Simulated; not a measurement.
## Migration barriers: interstitial Li in RbBr (Fm-3m), charge state +1

Defect: interstitial Li in RbBr (Fm-3m), charge state +1. The numbers are results of PBE, PAW (plane waves to 420 eV), not measurements.

Cell of 64 host sites held at the relaxed PBE lattice; the Γ point alone; Fermi-Dirac width 0.01 eV, spin-restricted; finite-size errors left in. No zero-point or tunnelling terms. The charge state is imposed; whether it is stable for some Fermi level was not computed. Sites that were not tried may lie lower.

Barriers: single points on a 2×2×2 k-point mesh shifted by half a step at the bands' geometries.

```json
[
 {"Route": "a concerted move, in which Li travels most", "Start site over the lowest site run (eV)": "0.00", "Hop (Å)": "3.50", "Forward barrier (eV)": "0.74", "Backward barrier (eV)": "0.74", "Neighbours at the start": "4 Br at 2.58 Å", "Neighbours at the saddle": "2 Br at 2.31 Å", "Saddle order": "not checked, on a symmetry element", "Forward, on the band's own sampling (eV)": "0.75"}
]
```

Paths come from climbing-image nudged elastic band runs.  A band can be held on a symmetry element, so unchecked saddle points there may be too high.
